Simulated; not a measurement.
The parent structure is GaN in the wurtzite structure (space group P6_3mc, No. 186).

```xyz
4
Lattice="3.2184 0.0000 0.0000 -1.6092 2.7872 0.0000 0.0000 0.0000 5.2432" Properties=species:S:1:pos:R:3 pbc="T T T"
Ga     0.0000     1.8581     0.0007
Ga     1.6092     0.9291     2.6223
N      0.0000     1.8581     1.9760
N      1.6092     0.9291     4.5976
```

Cartesian axes are those of the cell as printed.

Calculations: unnamed code, PBE, PAW, cutoff 420 eV, scalar-relativistic without spin-orbit coupling.

Strains are applied to the cell and any free atomic positions relax.

One change was made to it. Results:

```json
[
 {"quantity": "energy relative to the base (free energy F)", "base": "0 meV/atom", "after": "+7.1 meV/atom"},
 {"quantity": "band gap", "base": "1.71 eV", "after": "1.75 eV"},
 {"quantity": "valence-band top at Γ (three highest levels, from the VBM)", "base": "0.00, 0.00, -0.04 eV", "after": "0.00, -0.14, -0.19 eV"},
 {"quantity": "electron mass", "base": "0.14 mₑ along c, 0.16 mₑ across (at Γ)", "after": "0.15 mₑ along z, 0.17 mₑ across (at Γ)"}
]
```

Name the change that was made.
A) uniaxial strain ε_xx = −2.40 %
B) uniaxial strain ε_xx = −1.80 %
C) uniaxial strain ε_xx = −3.00 %

A, uniaxial strain ε_xx = −2.40 %. For comparison, the energy relative to the base in the other runs: uniaxial strain ε_xx = −3.00 % gives +11 meV/atom; uniaxial strain ε_xx = −1.80 % gives +4.0 meV/atom.

Effective masses come from finite differences of ±0.01 Å⁻¹. Gaps are Kohn–Sham eigenvalue differences; semilocal functionals usually give less than the measured gap. No phonon test of stability was made.
